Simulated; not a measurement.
The parent structure is CdS in the wurtzite structure (space group P6_3mc, No. 186).

```
CdS
1.0
    4.19659     0.00000     0.00000
   -2.09830     3.63436     0.00000
    0.00000     0.00000     6.83017
Cd S
2 2
Cartesian
  0.00000   2.42290   6.82448
  2.09830   1.21145   3.40939
  0.00000   2.42290   2.56564
  2.09830   1.21145   5.98072
```

Cartesian axes are those of the cell as printed.

Level of theory: PBE, PAW, cutoff 420 eV, without spin-orbit coupling, earlier PAW set.

Free-standing slabs (4 atom(s) a layer) normal to the y axis with 15 Å of vacuum; in-plane cell held at bulk.

One change was made to it. Results:

```tsv
quantity	base	after
band gap	1.11 eV	1.61 eV
shortest interatomic distance	2.566 Å	2.441 Å
```

Which of these changes matches the shifts?
A) 3 layers
B) 4 layers
C) 2 layers
D) 1 layer

C, 2 layers. For comparison, the band gap in the other runs: 4 layers gives 1.36 eV; 3 layers gives 1.45 eV; 1 layer gives 1.97 eV.

Stability against distortions was not tested.
